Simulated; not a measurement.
Unnamed-code run on CsI (P1, 2 atoms in the cell): self-consistent single point.

Computed with PBE (plane waves, PAW; the unnamed code).

The change in words: lattice scaled by 0.98. Reference geometry:
```yaml
crystal:
  lattice:
    - [4.66521, 0.00000, 0.00000]
    - [0.00000, 4.66521, 0.00000]
    - [0.00000, 0.00000, 4.66521]
  atoms:
    - { symbol: Cs, position: [0.99783, 0.99633, 0.99970] }
    - { symbol: I, position: [0.50217, 0.50367, 0.50030] }
```

Reference input (self-consistent single point, DFT, PBE, plane waves, default PAW files): kpoints.mp_grid.grid = 5 5 5; hamiltonian.xc = pbe; hamiltonian.pseudopotentials = {kind: paw} (the program's default PAW files); scf.occupations.method = fermi_dirac; scf.occupations.width = 0.05 eV. This run's input differs from it in these lines:

```diff
@@ -2,5 +2,5 @@
   lattice:
-    - [4.665210, 0.000000, 0.000000]
-    - [0.000000, 4.665210, 0.000000]
-    - [0.000000, 0.000000, 4.665210]
+    - [4.571906, 0.000000, 0.000000]
+    - [0.000000, 4.571906, 0.000000]
+    - [0.000000, 0.000000, 4.571906]
   atoms:
```

The program printed (abridged):

```
SCF iter   1: F=—  HF=-13186.738781 eV  |F-HF|=—  |Δ(HF+E_count)|=         —  Δρ=3.68e-4  dr2=9.18e-5  ethr=1.77e-3  ⟨swp⟩=8.9  Hψ=6284  notcnv=0
all-band conjugate gradients solve this SCF's bands
preconditioner: auto → Resta (q_TF=auto, 2.196 Å⁻¹)
SCF iter   2: F=—  HF=-13186.739448 eV  |F-HF|=—  |Δ(HF+E_count)|=   6.67e-4  Δρ=2.29e-4  dr2=4.34e-5  ethr=3.53e-7  ⟨swp⟩=3.1  Hψ=2846  notcnv=0
   [... lines left out ...]
SCF iter   4: F=—  HF=-13186.739700 eV  |F-HF|=—  |Δ(HF+E_count)|=   6.73e-7  Δρ=1.74e-5  dr2=1.69e-7  ethr=4.86e-9  ⟨swp⟩=2.4  Hψ=1586  notcnv=0
iter 5 did not close the SCF: its close was put off for the readings that it lacked (scf_convergence_deferred on its scf_iter line)
SCF iter   5: F=-13186.739700 eV  HF=-13186.739700 eV  |F-HF|=2.78e-9  |Δ(HF+E_count)|=   2.46e-7  Δρ=3.38e-6  dr2=7.60e-9  ethr=6.48e-10  ⟨swp⟩=2.0  Hψ=1519  notcnv=0
SCF iter   6: F=-13186.739700 eV  HF=-13186.739700 eV  |F-HF|=1.18e-9  |Δ(HF+E_count)|=   4.39e-9  Δρ=9.99e-7  dr2=8.46e-10  ethr=2.92e-11  ⟨swp⟩=3.2  Hψ=4780  notcnv=0
SCF 1 converged in 6 iterations: F = -13186.739700 eV  dr2 = 8.46e-10
Free energy (F): -13186.739700 eV
Internal energy: -13186.739700 eV  (E = F + TS)
E sigma→0 (E₀):  -13186.739700 eV
Fermi energy:    5.942578 eV
--- Forces (eV/Å), atoms counted from 1 ---
  atom   1  Cs     0.01516533     0.02564525     0.00208607
  atom   2  I     -0.01518037    -0.02567154    -0.00209259
--- Stress (GPa, compression-positive) ---
        0.715348       0.004644       0.000379
        0.004644       0.714072       0.000638
        0.000379       0.000638       0.716020
  P = ⅓ Tr σ = 0.7151 GPa (7.151 kbar)
  The stress holds the Pulay correction. Without it, at fixed plane waves, as pw.x and ABINIT print it: P = 0.7086 GPa
```

The run converged in 6 iterations. Against the reference run the free energy rises by 6.4 meV/atom, the pressure goes from 0.01 to 0.72 GPa, the largest force goes from 0.021 to 0.030 eV/Å and the gap on the mesh goes from 3.728 to 3.922 eV.

The starting cell comes from a database of computed structures (which also holds hypothetical and non-ambient phases and stackings), without a prior relaxation at this level. Its atoms were displaced at random from the sites of space group no. 221. For this run, on top of that: lattice scaled by 0.98. Spin-orbit coupling is off. The unnamed code's pressure includes its estimate of the finite-basis (Pulay) stress.

Keys are those of the unnamed code.
